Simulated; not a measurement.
The reference is ZnO in the wurtzite structure (space group P6_3mc, No. 186).

```
CELL_PARAMETERS angstrom
      3.22996     0.00000     0.00000
     -1.61498     2.79723     0.00000
      0.00000     0.00000     5.21438
ATOMIC_POSITIONS crystal
  Zn 0.33333 0.66667 0.00154
  Zn 0.66667 0.33333 0.50154
  O  0.33333 0.66667 0.38046
  O  0.66667 0.33333 0.88046
```

Cartesian axes are those of the cell as printed.

Level of theory: PBEsol (PAW, spin-orbit coupling left out).

Perturbation: the cell is stretched by 1.20 % along z with no lateral relaxation; the atoms relax in the strained cell.

Predict the stress tensor and what it implies for the stiffness.

Stress of the strained cell less that of the base (GPa, compression positive):
```
  -1.27    0.00    0.00
   0.00   -1.27    0.00
   0.00    0.00   -2.55
```

Then −Δσ_ii/ε with ε = 0.0120 gives relaxed-ion elastic constants: C33 ≈ 213 GPa, C13 ≈ 106 GPa and C23 ≈ 106 GPa.

No phonon test of stability was made.
